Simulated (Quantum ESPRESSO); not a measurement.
Input and output of a self-consistent single point for MgB₂ (P6mm, 3 atoms in the cell) (Quantum ESPRESSO).

Method: PBEsol, PseudoDojo standard norm-conserving (PBESOL) pseudopotentials (plane waves; Quantum ESPRESSO).

```xyz
3
Lattice="3.1054 0.0000 0.0000 -1.5527 2.6894 0.0000 0.0000 0.0000 3.5376" Properties=species:S:1:pos:R:3 pbc="T T T"
Mg     0.0000     0.0000     0.0500
B      0.0000     1.7929     1.7688
B      1.5527     0.8965     1.7688
```

Reference input (self-consistent single point, DFT, PBEsol, plane waves, PseudoDojo standard norm-conserving (PBESOL) pseudopotentials): ecutwfc = 85 Ry; occupations = smearing; smearing = fd; degauss = 0.0073499 Ry; potentials = {Mg: Mg.upf, B: B.upf}; K_POINTS = automatic 8 8 7 0 0 0; conv_thr = 1e-10 Ry; mixing_beta = 0.5. This run's input differs from it in these lines:

```diff
@@ -16,5 +16,3 @@
   ecutwfc = 85
-  occupations = 'smearing'
-  smearing = 'fd'
-  degauss = 0.0073499
+  occupations = 'tetrahedra_opt'
 /
@@ -32,3 +30,3 @@
 K_POINTS {automatic}
-8 8 7  0 0 0
+10 10 7  0 0 0
```

Log, with long lists cut:

```
     Self-consistent Calculation

     iteration #  1     ecut=    85.00 Ry     beta= 0.50

---- Real-time Memory Report at c_bands before calling an iterative solver
            78 MiB given to the printing process from OS
            46 MiB allocation reported by mallinfo(arena+hblkhd)
------------------

     total energy              =    -130.32814259 Ry
     estimated scf accuracy    <       0.29910877 Ry

     iteration #  2     ecut=    85.00 Ry     beta= 0.50

---- Real-time Memory Report at c_bands before calling an iterative solver
            86 MiB given to the printing process from OS
   [... lines left out ...]

---- Real-time Memory Report at c_bands before calling an iterative solver
            92 MiB given to the printing process from OS
            58 MiB allocation reported by mallinfo(arena+hblkhd)
------------------

     total energy              =    -130.38352536 Ry
     estimated scf accuracy    <          1.3E-10 Ry

     iteration # 10     ecut=    85.00 Ry     beta= 0.50

---- Real-time Memory Report at c_bands before calling an iterative solver
            92 MiB given to the printing process from OS
            59 MiB allocation reported by mallinfo(arena+hblkhd)
------------------
     End of self-consistent calculation

     the Fermi energy is     8.8929 ev

!    total energy              =    -130.38352536 Ry
     estimated scf accuracy    <          1.8E-11 Ry

     convergence has been achieved in  10 iterations

     Forces acting on atoms (cartesian axes, Ry/au):

     atom    1 type  1   force =    -0.00000000    0.00000000   -0.01183882
     atom    2 type  2   force =     0.00000000    0.00000000    0.00591941
     atom    3 type  2   force =     0.00000000   -0.00000000    0.00591941

     Total force =     0.014500     Total SCF correction =     0.000002

          total   stress  (Ry/bohr**3)                   (kbar)     P=      -51.75
  -0.00042157  -0.00000000   0.00000000          -62.02       -0.00        0.00
  -0.00000000  -0.00042157  -0.00000000           -0.00      -62.02       -0.00
   0.00000000  -0.00000000  -0.00021225            0.00       -0.00      -31.22

   JOB DONE.
```

The run converged in 10 iterations. Against the reference run the free energy rises by 8.5 meV/atom, the pressure goes from -5.04 to -5.18 GPa and the largest force moves little (0.301 to 0.304 eV/Å). Only part of the energy rise comes from dropping the Fermi–Dirac smearing, whose entropy term lowers the reference's free energy; the rest comes from the k-mesh and the tetrahedron integration. The reference's internal energy, -1773.9574 eV, lies close to the -1773.9582 eV here partly by chance, since smearing also lifts the internal energy above its zero-width value. Quantum ESPRESSO warns against forces and stresses with tetrahedra, and the single stress components move more than the pressure (zz: -4.15 to -3.12 GPa), so these changes don't measure k-mesh convergence alone.

The starting cell has typed, rounded lattice constants, without a prior relaxation at this level. Its lattice was rescaled by up to half a per cent. One atom was moved a little off its site on purpose. With a pressure of about -5 GPa the cell is away from its equilibrium volume at this level.
